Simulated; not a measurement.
monolayer 1H MoS2 under biaxial strain, atoms relaxed at each strain; no spin-orbit coupling. Depth of the valence edge below the vacuum level, read on the runs' k-meshes; the valley that forms the edge may change with strain.

Method: PBE (plane waves to 420 eV, PAW).

```json
[
 {"run": "-4 %", "strain (%)": "-4", "valence edge below vacuum (eV)": "5.77"},
 {"run": "-2 %", "strain (%)": "-2", "valence edge below vacuum (eV)": "5.86"},
 {"run": "+0 %", "strain (%)": "0", "valence edge below vacuum (eV)": "?"},
 {"run": "+2 %", "strain (%)": "2", "valence edge below vacuum (eV)": "5.80"},
 {"run": "+4 %", "strain (%)": "4", "valence edge below vacuum (eV)": "5.69"},
 {"run": "+6 %", "strain (%)": "6", "valence edge below vacuum (eV)": "5.61"}
]
```

Problem. Fit a straight line y = a·x + b by least squares to the 5 complete rows (x: strain (%); y: valence edge below vacuum (eV)).

Solution. the means are x̄ = 1.20 and ȳ = 5.7460; Σ(x − x̄)² = 68.800 and Σ(x − x̄)(y − ȳ) = -1.2560, so a = -0.018 and b = ȳ − a·x̄ = 5.768. The largest residual is 0.071. This slope is no deformation potential: the edge gets deeper from -4 to -2 % and shallower from +2 to +6 %, so a straight line only averages over two opposite trends.

Problem. What does the line predict for the withheld row, +0 %, and what did the calculation give?

Solution. the line gives 5.77; the calculation gave 5.94, a miss of 0.17, larger than any residual of the fitted rows. Of the strains run, the edge is deepest at 0 % and rises towards the vacuum level on both sides, which a straight line can't follow.
